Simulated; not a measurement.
The parent structure is Nb in the bcc (W type) structure (space group Im-3m, No. 229; a = 3.2729 Å; relaxed with 0.1 eV smearing). Axes: x, y, z lie along the cube axes.

Level of theory: PBEsol, PAW, cutoff 420 eV, no spin-orbit coupling.

Strains are applied to the cell and any free atomic positions relax.

One change was made to it. Results:

The shortest interatomic distance goes up by 0.027 bohr to 5.383 bohr; the energy goes up by 3.2 meV/atom.

Name the change that was made.
A. uniaxial strain ε_zz = +1.50 %
B. uniaxial strain ε_zz = −0.50 %
C. uniaxial strain ε_zz = +0.50 %
D. uniaxial strain ε_zz = −3.00 %

A, uniaxial strain ε_zz = +1.50 %. For comparison, the energy relative to the base in the other runs: uniaxial strain ε_zz = −3.00 % gives +13 meV/atom; uniaxial strain ε_zz = −0.50 % gives +0.4 meV/atom; uniaxial strain ε_zz = +0.50 % gives +0.4 meV/atom.

Whether these cells are dynamically stable was not tested. All final runs are without spin polarisation.
